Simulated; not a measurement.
Consider a 16-atom supercell of AlP in the zinc blende structure (space group F-43m, No. 216; a = 5.471 Å) at its relaxed geometry.

Level of theory: PBEsol, PAW, 420 eV (no SOC).

Base values:

| Item | Value |
|---|---|
| Pressure | 0.0 GPa |
| Mean distance from the defect site to its nearest host atoms | 2.37 Å |

It is then changed as follows: one P atom is replaced by Co, atoms relaxed at fixed cell, starting from a slightly rattled geometry.

Q: What happens to the pressure?

A: The pressure goes from zero to -0.5 GPa.

Q: How does this affect the largest displacement of a host atom from its site in the perfect cell?

A: The largest displacement of a host atom from its site in the perfect cell comes out as 0.02 Å.

Q: How does this affect the mean distance from the defect site to its nearest host atoms?

A: The mean distance from the defect site to its nearest host atoms stays essentially unchanged (2.37 Å against 2.36 Å).

Other magnetic orders, which the real material may have, were not ruled out. The cell is small, so the values are those of an ordered compound at a high defect concentration; dilute-limit values will differ. Seeded moments were not kept for Co on a P site. The defect cell is spin-polarised and ends with 0.0 μB.
